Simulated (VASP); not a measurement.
## Mg3Sb2: transverse stress against strain

Mg3Sb2 (a-la2o3, P-3m1, 25.833 Å³/atom and stress up to 0.05 GPa in the relaxed cell, c along z) under an equal strain ε along x and y, with z held. PBEsol in VASP (plane waves, PAW), 480 eV, 8×8×4 Γ-centred mesh, Gaussian smearing 0.05 eV; ions are relaxed, or left where forces stay under 0.02 eV/Å, within the symmetry of each cell. Stress is positive for a compressed cell.

Here s stands for strain and y for stress zz.

| strain (%) | stress zz (GPa) |
|---|---|
| -3.00 | ? |
| -1.50 | 0.80 |
| -1.00 | 0.52 |
| -0.50 | 0.27 |
| 0.00 | 0.02 |
| 1.00 | -0.42 |
| 1.50 | -0.64 |

The 6 complete rows are fitted with a straight line, y against s. Means: s -0.083333, y 0.092. About the means, the sum of products is -3.1892 and the sum of squares of s is 6.7083; the slope is their ratio. Least squares gives y = 0.052 - 0.4754·s. Residuals (row less fit): 0.035, -0.007, -0.020, -0.032, 0.003, 0.021; standard error 0.028 (degrees of freedom: 4). The slope gives the elastic constant 2C13 = 48 ± 1 GPa (± standard error of the fit, which holds the terms cut off).

### Question
Predict the withheld y at s = -3.00 from the fit, and compare with the calculation.

### Answer
y = 0.052 - 0.4754 × (-3.0) = 1.478 GPa. The calculation gives 1.68 GPa, 0.202 GPa above the prediction (8.7 % of the range of y in the table). The row lies outside the fitted rows, so this is an extrapolation. From the scatter of the fitted rows alone, a prediction at this place has a standard error of 0.044 GPa, so the miss is 4.6 times that.

A polynomial of degree 2 through the 11 other runs of the series gives 1.66 there, so most of the miss is curvature that the fit leaves out. Spin-orbit coupling is left out, which can shift these values for the heavy elements here. Rows are the converged runs of the series near zero and its far end, less any whose ions stayed unrelaxed beside relaxed ones; series whose fitted rows scatter by over a few per cent of the range, as at a crossing or softening among them, aren't shown in this form. Most that stay on the fit to the last digits aren't either.
